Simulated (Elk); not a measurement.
A working Elk input for CdAg (Pm-3m, 2 atoms in the cell) (DFT, PBEsol, all-electron FP-LAPW, Elk's shipped species files, APW+lo basis with extra local orbitals):

```
tasks
  0

xctype
  22

rgkmax
  7.5

gmaxvr
  14.0

nxlo
  2

lorbcnd
  .true.

rmtscf
  0.99

lmaxi
  3

stype
  1

swidth
  0.00367493

scale
  1.889726125

avec
    3.3527200000    0.0000000000    0.0000000000
    0.0000000000    3.3527200000    0.0000000000
    0.0000000000    0.0000000000    3.3527200000

atoms
  2   : nspecies
  'Cd.in'   : spfname
  1   : natoms; atposl, bfcmt below
  0.5000000000  0.5000000000  0.5000000000    0.0 0.0 0.0
  'Ag.in'   : spfname
  1   : natoms; atposl, bfcmt below
  0.0000000000  0.0000000000  0.0000000000    0.0 0.0 0.0

ngridk
  10 10 10
```

The run converged in 19 iterations: total energy -296830.4871 eV; Fermi level (on the code's own zero) 6.65 eV. Each of these slips is then made, one at a time:

(1)
```diff
-  1   : natoms; atposl, bfcmt below
+  2   : natoms; atposl, bfcmt below
```

(2)
```diff
-rmtscf
-  0.99
-
-scale
-  1.889726125
-
-    3.3527200000    0.0000000000    0.0000000000
-    0.0000000000    3.3527200000    0.0000000000
-    0.0000000000    0.0000000000    3.3527200000
+    3.3527199650    0.0000000000    0.0000000000
+    0.0000000000    3.3527199650    0.0000000000
+    0.0000000000    0.0000000000    3.3527199650
```

(3)
```diff
+
+lmaxapw
+  4
+
+lmaxo
+  8
```

### Question
Predict the outcome of each change.

### Answer

(1) An atom count that does not match the list of atoms. The program stopped before any SCF iteration.
```
Error(readinput): error reading from elk.in
Problem occurred in 'atoms' block
Check input convention in manual
```

(2) Cell lengths in the wrong unit (bohr against Å). The run converged in 19 iterations and did not stop with an error, but its result is meaningless for CdAg: the cell edge is now 1.774 Å, and the total energy rises to -296774.3 eV. The program warned that the total charge density was incorrect and that it could not find some linearisation energies.

(3) Angular cutoffs in an order that the program does not allow or that is too low. The program stopped before any SCF iteration, with the message: Error(init0): lmaxo > lmaxapw : 8 4.

The starting cell comes from a database of computed structures (which also holds hypothetical and non-ambient phases and stackings), without a prior relaxation at this level. Values depend on the basis (sphere radii, cutoffs, local orbitals), which need not be converged.

Left out of this page: 4 runs of the series outside the window shown, repeating another row's setting, or not comparable.
